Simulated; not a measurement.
Start from BeSe in the zinc blende structure (space group F-43m, No. 216; a = 5.129 Å).

Levels (PAW): PBEsol (420 eV, scalar-relativistic without spin-orbit coupling); r2SCAN (500 eV, no spin-orbit coupling).

The geometry is relaxed with PBEsol.

| Quantity | Result |
|---|---|
| PBEsol lowest conduction level above the VBM at special points | X 2.47 eV; K 3.63 eV; U 3.63 eV; Γ 4.28 eV |
| PBEsol hole mass | 0.23, 0.46, 0.46 mₑ (at Γ) |
| PBEsol gap character | indirect, Γ → X |
| PBEsol width of the top valence band | 3.37 eV |

### Question
How does going to r2SCAN change the lowest conduction level above the VBM at special points, hole mass, gap character and width of the top valence band?

### Answer
The lowest conduction level above the VBM at special points becomes X 3.08 eV; K 4.24 eV; U 4.24 eV; Γ 5.19 eV (PBEsol: X 2.47 eV; K 3.63 eV; U 3.63 eV; Γ 4.28 eV); the hole mass (degenerate bands, along [100]) changes from 0.23, 0.46, 0.46 mₑ (at Γ) to 0.25, 0.47, 0.47 mₑ (at Γ); the gap character is still indirect, Γ → X; the width of the top valence band hardly moves (3.37 eV against 3.39 eV).

Single points use the geometry relaxed with PBEsol. Effective masses come from finite differences of ±0.01 Å⁻¹. No phonon test of stability was made.
